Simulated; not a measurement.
System: AlSiCN (P3m1, No. 156; start mp-1227998). Method: HSE06 form with 20 % exact exchange (PAW).

Numerical settings: plane-wave cutoff 460 eV, 9×9×6 k mesh (along the axes of the cell as run), Fermi–Dirac smearing 0.01 eV, scalar-relativistic PAW data made under PBE.

Cell (relaxed with PBEsol):

```cif
data_CAlNSi
_chemical_formula_sum 'Al1 Si1 C1 N1'
_space_group_name_H-M_alt 'P3m1'
_space_group_IT_number 156
_space_group_name_Hall 'P 3 -2"'
_cell_length_a 3.09407
_cell_length_b 3.09407
_cell_length_c 5.02683
_cell_angle_alpha 90.000
_cell_angle_beta 90.000
_cell_angle_gamma 120.000
loop_
_atom_site_label
_atom_site_type_symbol
_atom_site_symmetry_multiplicity
_atom_site_Wyckoff_symbol
_atom_site_fract_x
_atom_site_fract_y
_atom_site_fract_z
_atom_site_occupancy
Al1 Al 1 b 0.33333 0.66667 0.50719 1
Si1 Si 1 c 0.66667 0.33333 0.99732 1
C1 C 1 b 0.33333 0.66667 0.10847 1
N1 N 1 c 0.66667 0.33333 0.63701 1
```

Give the computed band gap.


* **band gap**: 4.22 eV (on the SCF k mesh)

Note: cell and atoms aren't relaxed at this level (pressure -0.6 GPa).

Static lattice: no zero-point or thermal effects.

Computing time: around 3 core-minutes (rough).

A start named mp-… is a Materials Project structure, which can be a computed phase never made.
